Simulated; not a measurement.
Start of a relaxation of Mg-slab on MoSe2 (a run towards one local minimum of the spacing) (MoSe2 trigonal-prismatic (1H); facing atoms over hollows or bridges; layers strained to one cell):

```yaml
crystal:
  lattice:
    - [3.28228, 0.00000, 0.00000]
    - [-1.64114, 2.84254, 0.00000]
    - [0.00000, 0.00000, 31.92000]
  atoms:
    - { symbol: Se, position: [0.66667, 0.33333, 0.28195] }
    - { symbol: Mo, position: [0.33333, 0.66667, 0.33427] }
    - { symbol: Se, position: [0.66667, 0.33333, 0.38659] }
    - { symbol: Mg, position: [0.00000, 0.00000, 0.47744] }
    - { symbol: Mg, position: [0.33333, 0.66667, 0.55764] }
    - { symbol: Mg, position: [0.00000, 0.00000, 0.63784] }
    - { symbol: Mg, position: [0.33333, 0.66667, 0.71805] }
```

The numbers are results of PBE+D3(BJ) (plane waves to 420 eV, PAW), not measurements. No spin–orbit coupling; the runs are not spin-polarised. Its k-point mesh 15×15×1, Fermi–Dirac width 0.05 eV. A dipole correction is on.

Held fixed: the whole cell; x and y of atoms 6, 7 are held; free forces relaxed under 0.012 eV/Å.

Task: What does it relax into, and how much energy is released?

Result: The energy falls by 0.131 eV, and the end has space group P3m1, which the start had and the run cannot lower; the largest move of an atom within the cell is 0.462 Å (Se3).

```yaml
crystal:
  lattice:
    - [3.28228, 0.00000, 0.00000]
    - [-1.64114, 2.84254, 0.00000]
    - [0.00000, 0.00000, 31.92000]
  atoms:
    - { symbol: Se, position: [0.66667, 0.33333, 0.29433] }
    - { symbol: Mo, position: [0.33333, 0.66667, 0.34655] }
    - { symbol: Se, position: [0.66667, 0.33333, 0.40107] }
    - { symbol: Mg, position: [0.00000, 0.00000, 0.47272] }
    - { symbol: Mg, position: [0.33333, 0.66667, 0.54862] }
    - { symbol: Mg, position: [0.00000, 0.00000, 0.62577] }
    - { symbol: Mg, position: [0.33333, 0.66667, 0.70474] }
```
